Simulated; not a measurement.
## Rock-salt LuN

These are r²SCAN-D4 (plane waves, PAW) values and carry that method's errors.

Numerical settings: plane-wave cutoff 500 eV, 14×14×14 k mesh, Fermi–Dirac smearing 0.05 eV, scalar-relativistic PAW data made under PBE.

Cell: relaxed at this level.

- equilibrium volume per atom = 13.18 Å³/atom
- lattice parameter a = 4.724 Å
- band gap = 0.17 eV (on the SCF k mesh)

Spin–orbit coupling is not included.

It cost around 18 core-seconds (rough) of CPU time.
